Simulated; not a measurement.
Start of a relaxation of (MgO)6/(ZnO)6 wurtzite (0001) superlattice on GaN -2.0% (MgO held in this type, which need not be the stable form):

```
CELL_PARAMETERS angstrom
      3.15378     0.00000     0.00000
     -1.57689     2.73125     0.00000
      0.00000     0.00000    32.26987
ATOMIC_POSITIONS crystal
  Mg 0.33333 0.66667 0.00000
  O  0.33333 0.66667 0.06165
  Mg 0.66667 0.33333 0.08198
  O  0.66667 0.33333 0.14363
  Mg 0.33333 0.66667 0.16396
  O  0.33333 0.66667 0.22561
  Mg 0.66667 0.33333 0.24594
  O  0.66667 0.33333 0.30759
  Mg 0.33333 0.66667 0.32792
  O  0.33333 0.66667 0.38957
  Mg 0.66667 0.33333 0.40990
  O  0.66667 0.33333 0.47154
  Zn 0.33333 0.66667 0.49255
  O  0.33333 0.66667 0.55623
  Zn 0.66667 0.33333 0.57723
  O  0.66667 0.33333 0.64092
  Zn 0.33333 0.66667 0.66192
  O  0.33333 0.66667 0.72561
  Zn 0.66667 0.33333 0.74661
  O  0.66667 0.33333 0.81029
  Zn 0.33333 0.66667 0.83130
  O  0.33333 0.66667 0.89498
  Zn 0.66667 0.33333 0.91598
  O  0.66667 0.33333 0.97967
```

Method: PBE (plane waves to 420 eV, PAW). No spin–orbit coupling. Its k-point mesh 9×9×1, Fermi–Dirac width 0.01 eV.

Held fixed: cell quantities a, b, angles; free forces relaxed under 0.02 eV/Å.

Problem. What does it relax into, and how much energy is released?

Solution. The energy falls by 0.170 eV, and the end has space group P3m1, which the start had and the run cannot lower.

```
CELL_PARAMETERS angstrom
      3.15378     0.00000     0.00000
     -1.57689     2.73125     0.00000
      0.00000     0.00000    32.51510
ATOMIC_POSITIONS crystal
  Mg 0.33333 0.66667 0.99835
  O  0.33333 0.66667 0.05923
  Mg 0.66667 0.33333 0.08100
  O  0.66667 0.33333 0.14181
  Mg 0.33333 0.66667 0.16357
  O  0.33333 0.66667 0.22437
  Mg 0.66667 0.33333 0.24613
  O  0.66667 0.33333 0.30693
  Mg 0.33333 0.66667 0.32869
  O  0.33333 0.66667 0.38950
  Mg 0.66667 0.33333 0.41131
  O  0.66667 0.33333 0.47221
  Zn 0.33333 0.66667 0.49582
  O  0.33333 0.66667 0.55673
  Zn 0.66667 0.33333 0.57984
  O  0.66667 0.33333 0.64088
  Zn 0.33333 0.66667 0.66400
  O  0.33333 0.66667 0.72505
  Zn 0.66667 0.33333 0.74817
  O  0.66667 0.33333 0.80922
  Zn 0.33333 0.66667 0.83233
  O  0.33333 0.66667 0.89335
  Zn 0.66667 0.33333 0.91657
  O  0.66667 0.33333 0.97751
```
